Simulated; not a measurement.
**ZnGeP2, response to strain**

Consider ZnGeP₂ in the chalcopyrite structure (space group I-42d, No. 122).

```yaml
crystal:
  lattice:
    - [-2.71213, 2.71213, 5.35485]
    - [2.71213, -2.71213, 5.35485]
    - [2.71213, 2.71213, -5.35485]
  atoms:
    - { symbol: Zn, position: [0.00000, 0.00000, 0.00000] }
    - { symbol: Zn, position: [0.75000, 0.25000, 0.50000] }
    - { symbol: Ge, position: [0.50000, 0.50000, 0.00000] }
    - { symbol: Ge, position: [0.25000, 0.75000, 0.50000] }
    - { symbol: P, position: [0.87500, 0.87334, 0.49834] }
    - { symbol: P, position: [0.12666, 0.62500, 0.00166] }
    - { symbol: P, position: [0.37500, 0.37666, 0.50166] }
    - { symbol: P, position: [0.62334, 0.12500, 0.99834] }
```

Strains are applied to the cell and any free atomic positions relax.

Calculations: PBEsol, no spin-orbit coupling.

Notes on the quantities. pressure: mean of the normal stresses, compression positive; energy relative to the base: free energy F.

```
case                       pressure  energy relative to the base  band gap
------------------------  ---------  ---------------------------  --------
base                       0.00 GPa                   0 meV/atom   1.07 eV
isotropic strain +0.75 %  -1.78 GPa                +2.5 meV/atom   1.10 eV
isotropic strain +2.25 %  -4.78 GPa                 +22 meV/atom   0.93 eV
isotropic strain +3.00 %          …                            …         …
```

### Question
What belongs in the blanks?

### Answer

- isotropic strain +3.00 %, pressure: -6.03 GPa
- isotropic strain +3.00 %, energy relative to the base: +37 meV/atom
- isotropic strain +3.00 %, band gap: 0.79 eV

No phonon test of stability was made.
